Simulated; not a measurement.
Base system: Eu in the bcc (W type) structure (space group Im-3m, No. 229; a = 4.447 Å; ferromagnetic).

The other end (x = 1) is Zn in the bcc (W type) structure (space group Im-3m, No. 229; a model cell, its experimental status unchecked): 14.41 Å³/atom, gap zero; this end may not be an ambient phase.

Computed with an electronic-structure code, r2SCAN, PAW, cutoff 500 eV, spin-orbit coupling left out.

Before the change:

| Quantity | Result |
|---|---|
| Largest site moment | 7.32 μB |
| Magnetic state | ferromagnetic |
| Shortest interatomic distance | 3.851 Å |

Perturbation: a fraction x = 0.5 of the Eu sites is given to Zn, ordered in a cell of 4 atoms (starting symmetry P4/nmm) and fully relaxed.

Starting cell:

```xyz
4
Lattice="0.0000 -3.8793 0.0000 0.0000 0.0000 -3.8793 7.7587 0.0000 0.0000" Properties=species:S:1:pos:R:3 pbc="T T T"
Eu     0.0000     0.0000     0.0000
Eu     5.8190    -1.9397    -1.9397
Zn     3.8793     0.0000     0.0000
Zn     1.9397    -1.9397    -1.9397
```

Task: How does this affect the largest site moment?

Result: The largest site moment falls by 0.38 μB, from 7.32 μB to 6.94 μB.

Task: What does the calculation give for the magnetic state after the change?

Result: The magnetic state stays ferromagnetic.

Task: Predict the new shortest interatomic distance.

Result: The shortest interatomic distance shrinks by 0.964 Å, from 3.851 Å to 2.887 Å.

The magnetic state is the one reached from the starting moments; the real material's order can differ, and small cells can't hold many antiferromagnetic ones. The state of the 4f shell was not checked for lower solutions. Each cell is one ordered arrangement of few atoms, which overstates ordering effects compared with a random alloy. No phonon test of stability was made. This is not the structure that Zn has at room temperature and ambient pressure.
